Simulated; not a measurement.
## Cu2ZnSnS4: transverse stress against strain

Cu2ZnSnS4 (I-4, 18.809 Å³/atom and stress up to 0.01 GPa in the relaxed cell, c along z) under a strain ε along c (axis z), the other axes held. LDA in a plane-wave DFT program (PAW, default set), 420 eV, 9×9×9 Γ-centred mesh, Fermi-Dirac smearing 0.05 eV; ions are relaxed, or left where forces stay under 0.02 eV/Å, within the symmetry of each cell. Against the start cell, which lies near the measured one, the relaxed cell differs by -6.1 % in volume and -1.9 % in c; the values below rest on it. Stress is positive for a compressed cell.

Here s stands for strain and y for stress xx.

| strain (%) | stress xx (GPa) |
|---|---|
| -1.50 | 1.18 |
| -0.75 | 0.57 |
| 0.00 | 0.00 |
| 0.75 | -0.55 |
| 1.50 | -1.06 |
| 3.00 | ? |

Taking a straight line for y over the 5 complete rows: Means: s 0, y 0.028. About the means, the sum of products is -4.2000 and the sum of squares of s is 5.6250; the slope is their ratio. Least squares gives y = 0.028 - 0.7467·s. Residuals (row less fit): 0.032, -0.018, -0.028, -0.018, 0.032; standard error 0.034 (degrees of freedom: 3). The slope gives the elastic constant C13 = 75 ± 1 GPa (± standard error of the fit, which holds the terms cut off).

Task: Predict the withheld y at s = 3.00 from the fit, and compare with the calculation.

Result: y = 0.028 - 0.7467 × 3.00 = -2.212 GPa. The calculation gives -2.02 GPa, 0.192 GPa above the prediction (6.0 % of the range of y in the table). The row lies outside the fitted rows, so this is an extrapolation. From the scatter of the fitted rows alone, a prediction at this place has a standard error of 0.057 GPa, so the miss is 3.4 times that.

A polynomial of degree 2 through the 8 other runs of the series gives -2.01 there, so most of the miss is curvature that the fit leaves out. The start is a measured cell from the literature; how it stands against other phases or cation orders wasn't checked. Rows are the converged runs of the series near zero and its far end; series whose fitted rows scatter by over a few per cent of the range, as at a crossing or softening among them, aren't shown in this form, nor equations of state whose B0' disagrees with the runs' pressures. Most that stay on the fit to the last digits aren't either.
